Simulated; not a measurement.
Starting structure for the (001) surface of tetragonal CuAl2 in its 1x1 cell (cut with top plane 4 Al, bottom plane 4 Al), outermost plane spacing 1.22 Å in the ideal cut (one of several cuts of this face), with 4 Al a cell over the bulk's ratio.

```xyz
28
Lattice="6.0529 0.0000 0.0000 0.0000 6.0529 0.0000 0.0000 0.0000 26.0000" Properties=species:S:1:pos:R:3 pbc="T T T"
Al     3.9868     5.0925     8.1176
Al     5.0925     2.0661     8.1176
Al     0.9604     3.9868     8.1176
Al     2.0661     0.9604     8.1176
Cu     0.0000     0.0000     9.3382
Cu     3.0265     3.0265     9.3382
Al     0.9604     2.0661    10.5588
Al     2.0661     5.0925    10.5588
Al     3.9868     0.9604    10.5588
Al     5.0925     3.9868    10.5588
Cu     3.0265     3.0265    11.7794
Cu     0.0000     0.0000    11.7794
Al     3.9868     5.0925    13.0000
Al     5.0925     2.0661    13.0000
Al     0.9604     3.9868    13.0000
Al     2.0661     0.9604    13.0000
Cu     0.0000     0.0000    14.2206
Cu     3.0265     3.0265    14.2206
Al     0.9604     2.0661    15.4412
Al     2.0661     5.0925    15.4412
Al     3.9868     0.9604    15.4412
Al     5.0925     3.9868    15.4412
Cu     3.0265     3.0265    16.6618
Cu     0.0000     0.0000    16.6618
Al     3.9868     5.0925    17.8824
Al     5.0925     2.0661    17.8824
Al     0.9604     3.9868    17.8824
Al     2.0661     0.9604    17.8824
```

These are PBE (plane waves to 420 eV, PAW) values and carry that method's errors.

Set-up: 28 atoms, Al20Cu8, 9.8 Å thick at the start (thin: gaps and levels are the slab's own); mesh 6x6x1; 0.1 eV smearing; dipole correction on; all atoms relaxed; symmetry of the start imposed; no spin, no spin-orbit, no U.

Problem. Which atoms move most when this structure relaxes, how far, and what energy is gained?

Solution. the energy falls by 0.48 eV. Moves over a fifth of the largest (Å, atoms counted from 1):

```json
[
 {"atom": "Al1", "Δx": "-0.03", "Δy": "0.03", "Δz": "0.20"},
 {"atom": "Al2", "Δx": "0.03", "Δy": "0.03", "Δz": "0.20"},
 {"atom": "Al3", "Δx": "-0.03", "Δy": "-0.03", "Δz": "0.20"},
 {"atom": "Al4", "Δx": "0.03", "Δy": "-0.03", "Δz": "0.20"},
 {"atom": "Al25", "Δx": "-0.03", "Δy": "0.03", "Δz": "-0.20"},
 {"atom": "Al26", "Δx": "0.03", "Δy": "0.03", "Δz": "-0.20"},
 {"atom": "Al27", "Δx": "-0.03", "Δy": "-0.03", "Δz": "-0.20"},
 {"atom": "Al28", "Δx": "0.03", "Δy": "-0.03", "Δz": "-0.20"}
]
```

Path of the relaxation:

```tsv
step	E − E_final (eV)	largest force component (eV/Å)
1	0.480	0.617
2	0.058	0.391
3	0.017	0.220
4	0.000	0.025
5	0.000	0.003
```
